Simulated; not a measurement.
Fe on the Si site (Fe_Si) in beta Si3N4 (start: the Si(1) site; 84-site cell, 2×2×2 shifted sampling). Computed with PBE, PAW (plane waves to 420 eV). Total energies of the localised charge states, counted from that of charge +1, and their image corrections (point charge with alignment); the host's valence-band maximum lies at 8.028 eV on the cells' energy zero and its gap is 4.25 eV.

| charge | moment (μB) | E − E(first) (eV) | correction (eV) |
|---|---|---|---|
| +1 | 1.0 | 0.000 | 0.265 |
| 0 | 4.0 | 8.572 | 0.007 |
| −1 | 5.0 | 17.246 | 0.140 |
| −2 | 4.0 | 27.695 | 0.744 |

Problem. Derive the transition levels above the valence-band maximum and say which of them are thermodynamic.

Solution. A level is the Fermi energy at which two charges have equal formation energy: ε(q/q′) = [E(q′) + corr(q′) − E(q) − corr(q)] / (q − q′) − E_VBM.
ε(+1/0) = [(8.572 + 0.007) − (0.000 + 0.265)] / 1 − 8.028 = 0.29 eV
ε(0/−1) = [(17.246 + 0.140) − (8.572 + 0.007)] / 1 − 8.028 = 0.78 eV
ε(−1/−2) = [(27.695 + 0.744) − (17.246 + 0.140)] / 1 − 8.028 = 3.02 eV
Thermodynamic levels at least 0.1 eV inside the gap: (+1/0) at 0.29 eV; (0/−1) at 0.78 eV; (−1/−2) at 3.02 eV. They hold to tenths of an eV in this cell. Charges with a result: +1, 0, −1, −2. Others weren't obtained, and one of them could lie lower, also by skipping a charge. Flagged in the runs: a host whose relaxation on this sampling wasn't shown to rest, host ions not shown at rest.
